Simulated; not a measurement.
PBE against r2SCAN: CeO2, 1 layer

The parent structure is CeO$_{2}$ in the fluorite structure (space group Fm-3m, No. 225; a = 5.4645 Å). Axes: x, y, z lie along the cube axes.

(Cell as relaxed with PBE.)

Levels (PAW, earlier PAW set): PBE (420 eV, without spin-orbit coupling); r2SCAN (500 eV, no spin-orbit coupling).

Each level relaxes its own structure.

```tsv
base	PBE	r2SCAN
volume per atom	13.60 Å³	13.40 Å³
lattice parameter a	10.326 bohr	10.276 bohr
band gap	1.87 eV	2.16 eV
```

Modification: a free-standing slab of 1 layer (3 atoms, 3 a layer) is cut normal to [111], with 15 Å of vacuum and the in-plane cell held at bulk.

```json
[
 {"quantity": "shift of the gap caused by the change", "PBE": "-0.11 eV", "r2SCAN": "[?]"},
 {"quantity": "band gap", "PBE": "1.76 eV", "r2SCAN": "[?]"},
 {"quantity": "smallest direct gap", "PBE": "1.83 eV", "r2SCAN": "[?]"},
 {"quantity": "gap character", "PBE": "indirect, K–Γ (36 % along) → Γ", "r2SCAN": "[?]"}
]
```

### Question
Predict the r2SCAN column.

### Answer

- shift of the gap caused by the change, r2SCAN: -0.10 eV
- band gap, r2SCAN: 2.06 eV
- smallest direct gap, r2SCAN: 2.13 eV
- gap character, r2SCAN: indirect, K–Γ (36 % along) → Γ

PBE's band gap lies 0.294 eV below r2SCAN's; PBE's smallest direct gap lies 0.30 eV below r2SCAN's; the two agree on the gap character. Neither level is exact; r2SCAN is the comparison here, not a measurement.

Whether these cells are dynamically stable was not tested. Starting moments died away, wholly or in part, for the base; another magnetic solution may exist. All final runs are without spin polarisation. Labels are those of the standard path for the cell's own space group.
